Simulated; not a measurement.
Consider CdSiP2 in the chalcopyrite structure (space group I-42d, No. 122; a = 5.724 Å, c = 10.582 Å). Axes: x, y, z lie along a, b, c of the conventional cell.

Perturbation: biaxial strain −0.85 %, plane normal [001], relaxed out of plane (Cartesian); in-plane vectors clamped, the third vector and the atoms free.

Levels (PAW, earlier PAW set): PBE (420 eV, spin-orbit coupling left out); HSE06 (420 eV, scalar-relativistic without spin-orbit coupling); PBE+SOC (420 eV, spin-orbit coupling included).

One geometry, relaxed with PBE, under each level:

The valence-band top lists the three highest levels at Γ (Kramers pairs under SOC), from the VBM.

```tsv
level	band gap	lowest conduction level above the VBM at special points	valence-band top at Γ	electron mass	hole mass	pressure
PBE	1.50 eV	Γ 1.50 eV; S₀ 1.79 eV; S 1.79 eV	0.00, -0.19, -0.19 eV	0.70 mₑ out of plane, 0.28 mₑ in plane (at Γ)	0.14 mₑ out of plane, 0.48 mₑ in plane (at Γ)	0.58 GPa
HSE06	(withheld)	(withheld)	–	–	–	–
PBE+SOC	1.50 eV	Γ 1.50 eV; S₀ 1.78 eV; S 1.78 eV; X 1.87 eV	0.00, -0.17, -0.23 eV	0.70 mₑ out of plane, 0.28 mₑ in plane (at Γ)	0.14 mₑ out of plane, 0.47 mₑ in plane (at Γ)	0.54 GPa
```

Question: Give the withheld HSE06 results.

Answer: 
- HSE06, band gap: 2.15 eV
- HSE06, lowest conduction level above the VBM at special points: Γ 2.15 eV; S₀ 2.50 eV; S 2.50 eV

Single points use the geometry relaxed with PBE. Differences between runs with and without spin-orbit coupling are approximate. Masses are band curvatures over ±0.01 Å⁻¹ around the edge. No phonon test of stability was made.
